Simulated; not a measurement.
A 65-atom cell of O on the N site + 1 H in zinc-blende BN, charge +1, off equilibrium (a step of a relaxation). Computed with PBE, PAW (plane waves to 420 eV). 2×2×2 shifted k-points, spin-polarised from a moment of 1 μB. The relaxation began from the geometry relaxed at the charge before, with small random moves. Other starts of this defect can end lower.

```
65
Lattice="7.250 0.000 0.000 0.000 0.000 -7.250 0.000 7.250 0.000" Properties=species:S:1:pos:R:3 pbc="T T T"
B      0.012    -0.021    -0.004
B     -0.037     1.743    -1.865
B      1.867     1.746     0.035
B      1.840    -0.003    -1.833
O      0.917     2.698    -0.904
N      0.918     0.897    -2.723
N      2.733     0.906    -0.911
N      2.727     2.701    -2.713
B     -0.097     3.596     0.068
B      0.022     5.419    -1.812
B      2.107     5.723    -0.291
B      1.875     3.650    -1.856
N      0.922     6.357    -0.941
N      0.918     4.506    -2.716
N      2.758     4.521    -0.948
N      2.737     6.332    -2.741
B      0.013    -0.034    -3.635
B     -0.004     1.769    -5.427
B      1.821     1.786    -3.620
B      1.832    -0.028    -5.439
N      0.913     2.665    -4.501
N      0.914     0.887    -6.357
N      2.730     0.887    -4.533
N      2.711     2.702    -6.345
B      0.006     3.595    -3.615
B     -0.031     5.418    -5.404
B      1.828     5.414    -3.635
B      1.797     3.539    -5.384
N      0.913     6.318    -4.541
N      0.780     4.358    -6.211
N      2.719     4.504    -4.537
N      2.764     6.363    -6.350
B      3.654     0.003    -0.009
B      3.648     1.804    -1.813
B      5.431     1.791     0.005
B      5.453    -0.024    -1.823
N      4.537     2.701    -0.905
N      4.548     0.887    -2.723
N      6.361     0.893    -0.910
N      6.361     2.692    -2.711
B      3.634     3.609    -0.002
B      3.669     5.440    -1.849
B      5.452     5.430     0.001
B      5.446     3.609    -1.804
N      4.566     6.331    -0.918
N      4.554     4.512    -2.729
N      6.363     4.494    -0.899
N      6.360     6.316    -2.723
B      3.640    -0.017    -3.641
B      3.639     1.785    -5.436
B      5.444     1.783    -3.624
B      5.444    -0.024    -5.441
N      4.538     2.698    -4.530
N      4.547     0.896    -6.347
N      6.351     0.876    -4.536
N      6.319     2.663    -6.344
B      3.641     3.615    -3.635
B      3.632     5.418    -5.441
B      5.449     5.414    -3.628
B      5.428     3.598    -5.425
N      4.543     6.320    -4.538
N      4.535     4.513    -6.346
N      6.341     4.501    -4.513
N      6.361     6.317    -6.347
H      1.456     4.745     0.374
```

### Question
Which atoms (counted from 1) feel the largest forces, and how much energy is released by the end of this relaxation?

### Answer

```
atom     Fx     Fy     Fz  size (eV/Å)
----  -----  -----  -----  -----------
N30   -0.87  -0.95   0.56         1.41
H65    0.10   0.71  -0.08         0.72
N15    0.36  -0.25  -0.32         0.54
B11    0.47   0.18  -0.13         0.52
N13   -0.27   0.28  -0.26         0.47
B26    0.33  -0.28  -0.14         0.45
```
Relaxation lowers the energy by 0.16 eV.
